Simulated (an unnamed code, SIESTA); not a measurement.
# Code comparison for WC (P1, 2 atoms in the cell)

Self-consistent single point, at a second geometry (atoms moved at random). First geometry:

```
CELL_PARAMETERS angstrom
      2.90755     0.00000     0.00000
     -1.45377     2.51801     0.00000
      0.00000     0.00000     2.83064
ATOMIC_POSITIONS crystal
  W  0.00000 0.00000 0.00000
  C  0.66667 0.33333 0.50000
```

Second geometry:
```
WC
1.0
    2.90755     0.00000     0.00000
   -1.45377     2.51801     0.00000
    0.00000     0.00000     2.83064
W C
1 1
Direct
  0.00403   0.00417   0.99988
  0.66264   0.32916   0.50012
```

Shared settings, as the unnamed code writes them: kpoints.mp_grid.grid = 13 13 12; scf.occupations.method = fermi_dirac; scf.occupations.width = 0.136 eV. Potentials and cutoffs stand in the table.

| code | model | ΔF from the first geometry (meV/atom) | pressure (GPa) | largest force (eV/Å) | cutoff |
|---|---|---|---|---|---|
| SIESTA | GGA PBE, numerical atomic orbitals DZP, PseudoDojo PBE standard norm-conserving potentials (rewritten from UPF to PSML) | 2.3 | 9.20 | 0.391 | grid 400 Ry |
| unnamed code | PBE, PAW files | 2.3 | 6.21 | 0.380 | default |

On the unnamed code's run: spin-orbit coupling is off. Spin polarisation is off.

The spread over the programs that give each value: ΔF from the first geometry within 0.0 meV/atom; pressure within 2.99 GPa; largest force within 0.011 eV/Å.

SIESTA uses small atom-centred bases, whose incompleteness enters pressures, forces and empty levels differently from a plane-wave cutoff. The unnamed code's pressure is given at a fixed set of plane waves, as the other plane-wave codes print theirs; with its correction for the finite basis it is 6.44 GPa (the shift of 0.24 GPa shows how far the cutoff is from converged).

The starting cell comes from a database of computed structures (which also holds hypothetical and non-ambient phases and stackings), without a prior relaxation at this level. Its lattice was rescaled by a random factor within 2.5 % of one. For this run, on top of that: atoms moved at random.

Keys are those of the unnamed code.
